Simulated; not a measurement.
The reference is Sb$_{2}$Te$_{3}$ in the Bi2Te3 type structure (space group R-3m, No. 166; a = 4.276 Å, c = 29.825 Å (hexagonal axes)).

The other end (x = 1) is Bi2Te3 (space group R-3m, No. 166): 33.66 Å³/atom, gap 0.26 eV.

Level of theory: PBE-D3(BJ) (PAW, scalar-relativistic without spin-orbit coupling).

Bi replaces a fraction x of Sb; each row is one arrangement (x, atoms in the cell, starting space group or random), fully relaxed.

One change was made to it. Results:

```json
[
 {"quantity": "deviation of the volume from the linear (Vegard-type) interpolation", "base": "–", "after": "0.0 %"},
 {"quantity": "shortest interatomic distance", "base": "3.005 Å", "after": "2.980 Å"}
]
```

### Question
Which of these changes matches the shifts?
A. x(Bi) = 0.5, 10 atoms, R-3m
B. x(Bi) = 0.75, 10 atoms, R3m
C. x(Bi) = 0.5, 5 atoms, R3m
D. x(Bi) = 0.25, 10 atoms, Cm

### Answer
D, x(Bi) = 0.25, 10 atoms, Cm. For comparison, the shortest interatomic distance in the other runs: x(Bi) = 0.75, 10 atoms, R3m gives 3.016 Å; x(Bi) = 0.5, 5 atoms, R3m gives 3.010 Å; x(Bi) = 0.5, 10 atoms, R-3m gives 3.012 Å.

These are small ordered cells, not random alloys; other orderings at the same x differ. Spin-orbit coupling, missing from the scalar runs, can matter with Bi, Sb and Te. No phonon test of stability was made. All final runs are without spin polarisation. A zero or small gap of BiSb3Te6, Sb2Te3, Bi2Te3 and Bi3SbTe6 can be the functional's error rather than a property of the material.
